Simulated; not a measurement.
A run: Bi with a change (Bi → W); r2SCAN+rVV10 (PAW, no SOC), earlier PAW set.

Input:

Input:
```yaml
crystal:
  lattice:
    - [1.4892217782, 0.8598025945, 2.1106348236]
    - [-1.4892217782, 0.8598025945, 2.1106348236]
    - [0, -1.719605189, 2.1106348236]
  atoms:
    - { symbol: W, position: [0.5, 0.5, 0.5] }
basis: { ecutwfc: 500, ecutrho_ratio: 4, xc_grid: 4, fft_grid_basis: typed }
kpoints: { mp_grid: { grid: [19, 19, 19] } }
hamiltonian:
  xc: r2scan
  dispersion: rvv10
  pseudopotentials: { paw: { folder: ./paw }, kind: paw }
scf: { occupations: { method: fermi_dirac, width: 0.05 }, convergence: { dr2_threshold: 0.0000000001 } }
output: { forces: true, stress: true }
checkpoint: { write: state.ck, write_every: 1000 }
```

Output (explanatory and most iteration lines left out):

```
Pseudopotential: W, paw, valence charge 14
Crystal: 1 atoms, lattice volume = 16.215 Å³
Basis set: ecut = 500 eV, 403 PW (Γ), exchange–correlation on 80×80×80 points (64 copies of the dense FFT grid, shifted against one another)
Bands: 11, of which v1, the nominal top of the filled ones, is band 7 counted from 1 (6 counted from 0)
Symmetry: 12 space group operations
Space group: R-3m (ITA 166), of the structure as read, at distance tolerance 2.5e-5 Å
k-points: 670 of 6859
Functional: x = r2scan, c = r2scan + rvv10(b = 11.95, C = 0.0093); τ floored in thin density (d = 2e-4 eV/Å³)
SCF iter   1: F=—  HF=-10395.048939 eV  |F-HF|=—  |Δ(HF+E_count)|=         —  Δρ=5.81e-2  dr2=4.47e-1  dr2_τ=2.15e-2  ethr=3.10e-3  ⟨swp⟩=5.1  Hψ=39515  notcnv=0
SCF iter   2: F=—  HF=-10395.026864 eV  |F-HF|=—  |Δ(HF+E_count)|=   2.21e-2  Δρ=3.65e-2  dr2=1.65e-1  dr2_τ=6.98e-3  ethr=3.10e-3  ⟨swp⟩=2.0  Hψ=15111  notcnv=0  defer=1
SCF 1 converged in 7 iterations: F = -10395.015676 eV  dr2 = 5.44e-11
SCF converged after 7 iterations
Free energy (F): -10395.015676 eV
Internal energy: -10395.010658 eV  (E = F + TS)
E sigma→0 (E₀):  -10395.013167 eV
Entropy (-TS):   -0.005018 eV (-5.018 meV/atom)
Fermi energy:    21.447696 eV
--- Forces (eV/Å), atoms counted from 1 ---
  atom   1  W      0.00000000    -0.00000000    -0.00000000
--- Stress (GPa, compression-positive) ---
       -0.000191       0.000000       0.000000
        0.000000      -0.000191      -0.000000
        0.000000      -0.000000       0.000721
  P = ⅓ Tr σ = 0.0001 GPa (0.001 kbar)
```

Stability against distortions was not tested. All final runs are without spin polarisation. The cell was made from Bi by this change: Bi → W; the result is a hypothetical phase, not in the database extracts checked. W changed shape or symmetry markedly on relaxing and may have left the parent's structure type.
